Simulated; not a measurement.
```xyz
3
Lattice="0.0000 2.5884 2.5884 2.5884 0.0000 2.5884 2.5884 2.5884 0.0000" Properties=species:S:1:pos:R:3 pbc="T T T"
Zr     0.0000     0.0000     0.0000
O      1.2942     1.2942     1.2942
O      3.8826     3.8826     3.8826
```

No spin polarisation.

A single point on ZrO2 with a change (isotropic strain +1.19 %), its geometry relaxed with PBE.

Calculations: r2SCAN/PAW, no spin-orbit coupling. Settings: 11×11×11 k-points, 0.05 eV Fermi–Dirac smearing.

### Question
Predict the width of the top valence band, band gap, pressure and smallest direct gap.

### Answer
```json
{
 "width_of_the_top_valence_band": "1.63 eV",
 "band_gap": "3.72 eV",
 "pressure": "-11.81 GPa",
 "smallest_direct_gap": "4.09 eV"
}
```

Single points use the geometry relaxed with PBE. Stability against distortions was not tested. The cell was made from ZrO2 in the fluorite structure (space group Fm-3m, No. 225) by this change: isotropic strain +1.19 %. This is not the structure that ZrO2 has at room temperature and ambient pressure.
